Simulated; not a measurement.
Pd: response to strain

Base system: Pd in the fcc (Cu type) structure (space group Fm-3m, No. 225; a = 3.841 Å; relaxed with 0.1 eV smearing). Axes: x, y, z lie along the cube axes.

Strains are applied to the cell and any free atomic positions relax; under biaxial strain the out-of-plane vector relaxes too.

All numbers come from LDA (PAW; 420 eV plane waves; no spin-orbit coupling).

Candidates:
(a) biaxial strain −1.00 %, plane normal [001], relaxed out of plane
(b) biaxial strain +1.50 %, plane normal [001], relaxed out of plane
(c) biaxial strain +0.50 %, plane normal [001], relaxed out of plane
(d) biaxial strain +2.00 %, plane normal [001], relaxed out of plane
(e) biaxial strain +1.00 %, plane normal [001], relaxed out of plane

Notes on the quantities. in-plane stress: mean in-plane stress (compression positive).

Order them by in-plane stress, highest first.

(a) biaxial strain −1.00 %, plane normal [001], relaxed out of plane (+2.0 GPa), (c) biaxial strain +0.50 %, plane normal [001], relaxed out of plane (-0.8 GPa), (e) biaxial strain +1.00 %, plane normal [001], relaxed out of plane (-1.6 GPa), (b) biaxial strain +1.50 %, plane normal [001], relaxed out of plane (-2.3 GPa), (d) biaxial strain +2.00 %, plane normal [001], relaxed out of plane (-2.9 GPa)

Whether these cells are dynamically stable was not tested. All final runs are without spin polarisation.
